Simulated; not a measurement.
Step 1 of the relaxation of Zr on the Pt site in monolayer 1T PtS2, charge 0: positions (Å) and forces (eV/Å). Computed with PBE, PAW (plane waves to 420 eV). 3×3×1 Γ-centred k-points, no spin polarisation. The relaxation began from host sites, with small random moves.

```
48
Lattice="14.3015 0.0000 0.0000 -7.1507 12.3854 0.0000 0.0000 0.0000 20.0000" Properties=species:S:1:pos:R:3:forces:R:3 pbc="T T T"
Zr    -0.0304     0.0480    10.0194   -0.0766   -2.1302    0.1213
S      0.0363     2.0247    11.2011   -0.6383    3.2807    2.7360
S      1.8059     0.9886     8.8091    1.5849    1.4159   -2.1351
Pt    -1.8156     3.1215     9.9532    0.6378   -0.5854    0.8142
S     -1.7933     5.1654    11.2332    0.0379   -0.1856   -0.1719
S     -0.0007     4.1288     8.7630    0.1276    0.0622    0.1302
Pt    -3.5815     6.1942    10.0064    0.1010   -0.0687   -0.1573
S     -3.5770     8.2501    11.2224   -0.1994    0.1767   -0.0652
S     -1.7843     7.2165     8.7718   -0.0787    0.0614   -0.0058
Pt    -5.3976     9.2917     9.9510    0.7112   -0.1444    0.7173
S     -5.3345    11.3690    11.1776    1.4016   -1.4950    1.8597
S     -3.5714    10.3256     8.7652   -0.0431   -0.4098   -0.2796
Pt     3.5572    -0.0419     9.9611    0.9370    0.8093    0.6598
S      3.5841     2.0646    11.2303    0.0266   -0.2775    0.0509
S      5.3594     1.0241     8.7703    0.0997    0.0798   -0.0674
Pt     1.7750     3.0890    10.0582    0.5097    0.0510   -1.1916
S      1.7893     5.1523    11.2248   -0.0771    0.1505    0.2061
S      3.5768     4.1345     8.7785   -0.2550   -0.2088    0.1518
Pt     0.0022     6.2010    10.0029   -0.0301   -0.1896    0.0434
S     -0.0054     8.2588    11.2211    0.0718    0.0015    0.0502
S      1.7866     7.2193     8.7790    0.0382    0.0551   -0.0787
Pt    -1.7935     9.2823     9.9990    0.0329    0.0824   -0.0632
S     -1.7831    11.3525    11.2203   -0.1503   -0.0507   -0.0110
S     -0.0048    10.3261     8.7778   -0.0034    0.0001   -0.0906
Pt     7.1533     0.0060    10.0062   -0.0851   -0.1494   -0.0746
S      7.1435     2.0592    11.2298    0.0213    0.1181    0.0461
S      8.9373     1.0343     8.7806    0.0052    0.0545   -0.2035
Pt     5.3565     3.0967    10.0061    0.0950   -0.0988   -0.1463
S      5.3553     5.1579    11.2317    0.1382    0.0526    0.0293
S      7.1469     4.1330     8.7652    0.0327   -0.0166    0.1341
Pt     3.5765     6.1881    10.0076   -0.0618    0.0380   -0.1314
S      3.5725     8.2571    11.2195   -0.0486   -0.0229    0.0391
S      5.3609     7.2322     8.7673    0.0163   -0.3349   -0.0911
Pt     1.7867     9.2923     9.9917   -0.0624   -0.0561    0.0894
S      1.7843    11.3451    11.2297    0.3227    0.2247   -0.2552
S      3.5813    10.3278     8.7702   -0.2092   -0.2185   -0.3460
Pt    10.7392    -0.0022     9.9415   -0.0783   -0.1475    1.1339
S     10.7197     2.0580    11.2286    0.1300    0.0046   -0.2869
S     12.5660     1.0038     8.7803   -2.8119    1.7173   -2.8620
Pt     8.9365     3.0996    10.0082   -0.1336   -0.0646   -0.1353
S      8.9436     5.1550    11.2328   -0.0875    0.0722    0.0430
S     10.7246     4.1196     8.7715   -0.1890    0.1675   -0.0976
Pt     7.1572     6.1957    10.0055   -0.1556   -0.1512   -0.0631
S      7.1590     8.2572    11.2316   -0.1892    0.0191   -0.2509
S      8.9457     7.2212     8.7758   -0.1200   -0.0744   -0.1107
Pt     5.3400     9.2572     9.9547    0.3501    0.5481    0.8884
S      5.3414    11.3203    11.2732   -1.5132   -1.0263    1.1707
S      7.1323    10.2647     8.7635   -0.1318   -1.1361   -1.7417
```

The cell's energy here lies 2.18 eV above the relaxed end, reached after 6 steps.
